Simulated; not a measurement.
Adsorption energy and surface dipole of Cl on the 1x1 (100) surface of Ti3AlC (cut with top plane C + 2 Ti), one in a 1x1 cell, started at the site 'hollow C-Ti-Ti', worked from the runs' numbers; total energies count from the potentials' own zero.

Host crystal: Ti3AlC, a metal or without a clear band gap (PBE).

These are PBE (plane waves to 420 eV, PAW) values and carry that method's errors.

Model: 14-atom slab, 8.7 Å thick at the start under the adsorbate (thin: gaps and levels are the slab's own), 8x8x1 mesh, Fermi-Dirac 0.1 eV, dipole correction, 5 atoms held, the rest relaxed; held to the start's symmetry, so lower structures may exist; no spin, no spin-orbit, no U, no dispersion correction. At the end it is bonded to 4 Ti. In PBE it is, or lies within 0.03 eV of, the lowest of the starts that converged.

```
quantity                                                            value
----------------------------------------------------------  -------------
slab with the adsorbate                                     -22910.794 eV
clean slab, same cell and mesh                              -21828.372 eV
reference, ½ Cl2(g)                                          -1079.444 eV
area of the cell                                                 17.46 Å²
change of the step from the bottom to the top vacuum level      -0.493 eV
```

Task: What is the adsorption energy against this reference?

Result: E(slab + adsorbate) − E(slab) − E(reference) = -2.98 eV, so in this state the adsorbate is more stable than in the reference, at a coverage of 5.73 a nm².

Task: What dipole does adsorption add to the slab along the outward normal (Helmholtz relation, ε₀ = 0.005526 e/(V·Å))?

Result: p = −ε₀·A·ΔV = 0.048 e·Å = 0.23 D; its positive end points to the vacuum, which lowers the vacuum level.
